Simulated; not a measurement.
Starting geometry of a relaxation of a model of amorphous In$_{9}$Ga$_{9}$Zn$_{9}$O$_{35}$F, as a machine-learned potential (CHGNet) left it. It is a model cell: composition and starting density were chosen by hand, and all elements were melted together. Formal charges leave 1 electron over.

```yaml
crystal:
  lattice:
    - [9.26560, 0.00000, 0.00000]
    - [0.00000, 9.26560, 0.00000]
    - [0.00000, 0.00000, 9.26560]
  atoms:
    - { symbol: In, position: [0.10323, 0.84748, 0.78162] }
    - { symbol: In, position: [0.70671, 0.84656, 0.13957] }
    - { symbol: In, position: [0.14779, 0.22770, 0.03615] }
    - { symbol: In, position: [0.95094, 0.17817, 0.68281] }
    - { symbol: In, position: [0.81500, 0.24666, 0.14653] }
    - { symbol: In, position: [0.01091, 0.51108, 0.79932] }
    - { symbol: In, position: [0.66475, 0.02579, 0.84420] }
    - { symbol: In, position: [0.32106, 0.11025, 0.69545] }
    - { symbol: In, position: [0.66130, 0.04888, 0.48207] }
    - { symbol: Ga, position: [0.07434, 0.08830, 0.40206] }
    - { symbol: Ga, position: [0.37644, 0.92010, 0.98064] }
    - { symbol: Ga, position: [0.46889, 0.26894, 0.04670] }
    - { symbol: Ga, position: [0.39178, 0.25234, 0.36975] }
    - { symbol: Ga, position: [0.36987, 0.89139, 0.34897] }
    - { symbol: Ga, position: [0.33266, 0.42847, 0.79246] }
    - { symbol: Ga, position: [0.29310, 0.55876, 0.48685] }
    - { symbol: Ga, position: [0.64220, 0.55686, 0.96773] }
    - { symbol: Ga, position: [0.03125, 0.40846, 0.42527] }
    - { symbol: Zn, position: [0.56889, 0.65584, 0.36697] }
    - { symbol: Zn, position: [0.27788, 0.62209, 0.06749] }
    - { symbol: Zn, position: [0.77807, 0.70874, 0.66263] }
    - { symbol: Zn, position: [0.02292, 0.75781, 0.41538] }
    - { symbol: Zn, position: [0.94890, 0.57358, 0.12388] }
    - { symbol: Zn, position: [0.69687, 0.40882, 0.39567] }
    - { symbol: Zn, position: [0.06358, 0.91534, 0.13913] }
    - { symbol: Zn, position: [0.62428, 0.39776, 0.68008] }
    - { symbol: Zn, position: [0.47955, 0.75057, 0.69697] }
    - { symbol: O, position: [0.39474, 0.73384, 0.48400] }
    - { symbol: O, position: [0.50715, 0.55842, 0.80878] }
    - { symbol: O, position: [0.88616, 0.09053, 0.47233] }
    - { symbol: O, position: [0.01393, 0.12915, 0.19846] }
    - { symbol: O, position: [0.22181, 0.54800, 0.67722] }
    - { symbol: O, position: [0.62405, 0.22747, 0.32968] }
    - { symbol: O, position: [0.67518, 0.55774, 0.53510] }
    - { symbol: O, position: [0.16172, 0.91364, 0.34553] }
    - { symbol: O, position: [0.71325, 0.19590, 0.69484] }
    - { symbol: O, position: [0.10305, 0.66882, 0.94929] }
    - { symbol: O, position: [0.65001, 0.62352, 0.15996] }
    - { symbol: O, position: [0.44968, 0.11455, 0.91070] }
    - { symbol: O, position: [0.92532, 0.76968, 0.20752] }
    - { symbol: O, position: [0.56882, 0.84048, 0.95100] }
    - { symbol: O, position: [0.74090, 0.05569, 0.05828] }
    - { symbol: O, position: [0.41039, 0.06747, 0.46978] }
    - { symbol: O, position: [0.33195, 0.87832, 0.77524] }
    - { symbol: O, position: [0.16313, 0.27018, 0.80795] }
    - { symbol: O, position: [0.17568, 0.26548, 0.42623] }
    - { symbol: O, position: [0.80078, 0.60096, 0.85113] }
    - { symbol: O, position: [0.42984, 0.30776, 0.66469] }
    - { symbol: O, position: [0.94696, 0.39583, 0.60841] }
    - { symbol: O, position: [0.88160, 0.42164, 0.28982] }
    - { symbol: O, position: [0.65037, 0.88257, 0.65329] }
    - { symbol: O, position: [0.13024, 0.57479, 0.36946] }
    - { symbol: O, position: [0.32647, 0.42426, 0.00152] }
    - { symbol: O, position: [0.42709, 0.45148, 0.38104] }
    - { symbol: O, position: [0.64291, 0.35518, 0.01903] }
    - { symbol: O, position: [0.12036, 0.03295, 0.62211] }
    - { symbol: O, position: [0.98199, 0.73537, 0.62117] }
    - { symbol: O, position: [0.17304, 0.98844, 0.97770] }
    - { symbol: O, position: [0.58589, 0.88074, 0.33025] }
    - { symbol: O, position: [0.34381, 0.19245, 0.17990] }
    - { symbol: O, position: [0.34755, 0.80058, 0.15067] }
    - { symbol: O, position: [0.97420, 0.38920, 0.01301] }
    - { symbol: F, position: [0.90681, 0.98166, 0.82385] }
```

These are PBE, scalar-relativistic without spin-orbit coupling (plane waves to 420 eV, PAW) values and carry that method's errors. Sampling: the zone centre alone; Fermi-Dirac width 0.02 eV; collinear spin, started from a total moment of 1 μB (the moments died out). One k-point is coarse where levels lie close to the Fermi energy, as here: forces can move by some tenths of an eV/Å on a denser mesh. The cell may change its shape at fixed volume.

Bonds are counted up to In-In 3.12 Å, In-Ga 2.90 Å, In-Zn 2.90 Å, In-O 2.64 Å, In-F 2.39 Å, Ga-Ga 2.68 Å, Ga-Zn 2.68 Å, Ga-O 2.32 Å, Ga-F 2.15 Å, Zn-Zn 2.68 Å, Zn-O 2.38 Å, Zn-F 2.15 Å, O-O 1.58 Å, O-F 1.48 Å, F-F 1.37 Å. Two cations that share two anions don't count as bonded, nor two that share one unless they lie closer than In-In 3.04 Å, In-Ga 2.82 Å, In-Zn 2.82 Å, Ga-Ga 2.61 Å, Ga-Zn 2.61 Å, Zn-Zn 2.61 Å.

Problem. What does the relaxation do?

Solution. The energy falls by 37 meV/atom in 34 steps, and the largest force component goes from 0.31 to 0.025 eV/Å. The calculation finished and met its thresholds. Stress components of up to 0.6 GPa stay. Mean coordination at one set of cut-offs (metal atoms count anions alone where O, N, F or Cl are present): In 5.78 to 5.44, Ga 4.56 to 4.78, Zn 3.89 to 4.11, O 3.57 to 3.63, F 3.00 to 2.00.

Problem. Which 6 atoms move most, and how (Å, apart from the cell's own change and a common shift)?

Solution. 
```csv
atom,dx,dy,dz
O62,0.01,-0.93,-0.98
O53,0.91,0.32,0.07
O37,0.09,-0.63,0.36
O54,-0.56,0.30,-0.35
O45,0.65,0.25,0.13
O47,-0.12,0.22,0.61
```
